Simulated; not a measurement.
Starting structure for S on the (0001) surface of wurtzite GaN (2x2 with 3 H on 4 top atoms; a constructed slab, bottom: 3 H on 4 bottom sites), one in a cell of 36 Å², started at the site 'top H #2'.

Host crystal: wurtzite GaN, with a band gap (PBE, scalar-relativistic without spin-orbit coupling).

```xyz
47
Lattice="6.4370 0.0000 0.0000 -3.2185 5.5746 0.0000 0.0000 0.0000 33.0000" Properties=species:S:1:pos:R:3 pbc="T T T"
N      1.6121     0.9274    10.7319
N      4.8248     0.9274    10.7315
N      0.0000     3.7197    10.7315
N      3.2184     3.7164    10.6575
Ga    -0.0001     1.8583    11.3569
Ga     3.2186     1.9411    11.3198
Ga    -1.6810     4.6039    11.3198
Ga     1.6809     4.6041    11.3201
N      0.0000     1.8582    13.3003
N      3.2185     1.8582    13.3003
N     -1.6092     4.6455    13.3003
N      1.6092     4.6455    13.3003
Ga     1.6092     0.9291    13.9466
Ga     4.8277     0.9291    13.9466
Ga     0.0000     3.7164    13.9466
Ga     3.2185     3.7164    13.9466
N      1.6071     0.9303    15.9103
N      4.8298     0.9281    15.9158
N      0.0018     3.7151    15.9158
N      3.2166     3.7175    15.9177
Ga     0.0022     1.8569    16.5711
Ga     3.2163     1.8573    16.5655
Ga    -1.6096     4.6478    16.5655
Ga     1.6095     4.6453    16.5782
N      0.0044     1.8557    18.5322
N      3.2140     1.8552    18.5289
N     -1.6089     4.6508    18.5289
N      1.6088     4.6457    18.5627
Ga     1.6097     0.9288    19.2310
Ga     4.8272     0.9582    19.1848
Ga    -0.0255     3.7023    19.1848
Ga     3.2438     3.7017    19.1831
N      1.6095     0.9289    21.1650
N      4.8277     0.9530    21.1682
N     -0.0208     3.7044    21.1682
N      3.2395     3.7042    21.1669
Ga     0.0237     1.8445    21.9307
Ga     3.1950     1.8447    21.9308
Ga    -1.6093     4.6725    21.9308
Ga     1.6095     4.6453    21.4380
H      1.5967     0.9364     9.7060
H      4.8403     0.9363     9.7056
H      0.0000     3.7019     9.7056
H     -0.0053     1.8613    23.4909
H      3.2239     1.8625    23.4909
H     -1.6103     4.6386    23.4909
S      3.2239     1.8625    24.8909
```

Calculation: PBE (plane waves to 420 eV, PAW).

Set-up: 47 atoms, 13.8 Å thick at the start with caps and adatoms under the adsorbate (thin: gaps and levels are the slab's own); mesh 4x4x1; 0.01 eV smearing; dipole correction on; 23 atoms held, the rest relaxed; no symmetry held; spin-polarised, no spin-orbit, no U, no dispersion correction. Held atoms (counted from 1): 1, 2, 3, 4, 5, 6, 7, 8, 9, 10, 11, 12, 13, 14, 15, 16, 17, 18, 19, 20, 41, 42, 43.

### Question
Which atoms move most when this structure relaxes, how far, and what energy is gained?

### Answer
the energy falls by 3.03 eV; the adsorbate took H from the surface, giving HS. The run ends with a moment of 0.0 μB a cell. At the end it is bonded to Ga. In PBE it is, or lies within 0.03 eV of, the lowest of the starts that converged. Moves over a fifth of the largest (Å, atoms counted from 1):

| atom | Δx | Δy | Δz |
|---|---|---|---|
| H45 | 1.02 | 0.60 | 0.81 |
| S47 | -0.15 | -0.08 | -0.75 |

Path of the relaxation:

```json
[
 {"step": "1", "E − E_final (eV)": "3.028"},
 {"step": "3", "E − E_final (eV)": "2.667"},
 {"step": "5", "E − E_final (eV)": "2.574"},
 {"step": "7", "E − E_final (eV)": "1.838"},
 {"step": "9", "E − E_final (eV)": "0.597"},
 {"step": "11", "E − E_final (eV)": "0.114"},
 {"step": "13", "E − E_final (eV)": "0.011"},
 {"step": "15", "E − E_final (eV)": "0.000"}
]
```
